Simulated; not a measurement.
Input and output of a self-consistent single point for KNbO3 (Pm-3m, 5 atoms in the cell) (unnamed code).

Method of the run: LDA (PW92), default PAW files made with PBE (plane waves; the unnamed code).

```
CELL_PARAMETERS angstrom
      4.03724     0.00000     0.00000
      0.00000     4.03724     0.00000
      0.00000     0.00000     4.03724
ATOMIC_POSITIONS crystal
  K  0.00000 0.00000 0.00000
  Nb 0.50000 0.50000 0.50000
  O  0.00000 0.50000 0.50000
  O  0.50000 0.00000 0.50000
  O  0.50000 0.50000 0.00000
```

Reference input (self-consistent single point, DFT, LDA (PW92), plane waves, default PAW files made with PBE): basis.ecutwfc = 420 eV; kpoints.mp_grid.grid = 4 4 4; kpoints.mp_grid.shift = 0.5 0.5 0.5; hamiltonian.xc = lda; hamiltonian.pseudopotentials = {kind: paw} (the program's default PAW files); scf.occupations.method = fixed. This run's input differs from it in these lines:

Unnamed-code input:
```diff
@@ -12,3 +12,3 @@
 basis:
-  ecutwfc: 420.0
+  ecutwfc: 380.0
 kpoints:
```

The program printed (abridged):

```
SCF iter   1: F=—  HF=-7610.120794 eV  |F-HF|=—  |Δ(HF+E_count)|=         —  Δρ=1.96e-2  dr2=2.28e-1  ethr=1.77e-3  ⟨swp⟩=4.2  Hψ=418  notcnv=0  defer=11
all-band conjugate gradients solve this SCF's bands
preconditioner: auto → Resta (q_TF=auto, 2.511 Å⁻¹)
SCF iter   2: F=—  HF=-7610.079983 eV  |F-HF|=—  |Δ(HF+E_count)|=   4.08e-2  Δρ=8.27e-3  dr2=3.93e-2  ethr=5.69e-4  ⟨swp⟩=2.2  Hψ=184  notcnv=0  defer=9
SCF iter   3: F=—  HF=-7610.072474 eV  |F-HF|=—  |Δ(HF+E_count)|=   7.51e-3  Δρ=2.77e-3  dr2=3.75e-3  ethr=9.83e-5  ⟨swp⟩=2.0  Hψ=143  notcnv=0  defer=9
SCF iter   4: F=—  HF=-7610.071435 eV  |F-HF|=—  |Δ(HF+E_count)|=   1.04e-3  Δρ=3.73e-4  dr2=7.94e-5  ethr=9.39e-6  ⟨swp⟩=2.0  Hψ=157  notcnv=0  defer=10
SCF iter   5: F=—  HF=-7610.071442 eV  |F-HF|=—  |Δ(HF+E_count)|=   6.28e-6  Δρ=6.87e-5  dr2=5.90e-6  ethr=1.98e-7  ⟨swp⟩=2.2  Hψ=132  notcnv=0  defer=4
SCF iter   6: F=—  HF=-7610.071441 eV  |F-HF|=—  |Δ(HF+E_count)|=   2.92e-7  Δρ=2.63e-5  dr2=6.32e-7  ethr=1.48e-8  ⟨swp⟩=2.5  Hψ=147  notcnv=0  defer=4
SCF iter   7: F=-7610.071441 eV  HF=-7610.071441 eV  |F-HF|=6.29e-9  |Δ(HF+E_count)|=   4.26e-8  Δρ=4.31e-6  dr2=1.56e-8  ethr=2.50e-10  ⟨swp⟩=9.8  Hψ=463  notcnv=0
SCF 1 converged in 7 iterations: F = -7610.071441 eV  dr2 = 1.56e-8
Free energy (F): -7610.071441 eV
Internal energy: -7610.071441 eV  (E = F + TS)
E sigma→0 (E₀):  -7610.071441 eV
Fermi energy:    7.502181 eV
--- Forces (eV/Å), atoms counted from 1 ---
  atom   1  K     -0.00000000    -0.00000000     0.00000000
   [... zero for the other atoms too ...]
--- Stress (GPa, compression-positive) ---
      -11.242993      -0.000000       0.000000
        0.000000     -11.242993       0.000000
        0.000000       0.000000     -11.242993
  P = ⅓ Tr σ = -11.2430 GPa (-112.430 kbar)
  The stress holds the Pulay correction. Without it, at fixed plane waves, as pw.x and ABINIT print it: P = -13.9237 GPa
```

The run converged in 7 iterations. Against the reference run the free energy rises by 18.8 meV/atom, the pressure stays at -11.24 GPa and the gap on the mesh stays at 2.343 eV.

The starting cell comes from a database of computed structures (which also holds hypothetical and non-ambient phases and stackings), without a prior relaxation at this level. Its lattice was rescaled by a random factor within 2.5 % of one. The unnamed code's pressure includes its estimate of the finite-basis (Pulay) stress. Without the estimate this run gives -13.92 GPa. The cutoff lies below the one recommended for these files. The shifted mesh does not hold Γ, so a gap read on it misses any band edge there.
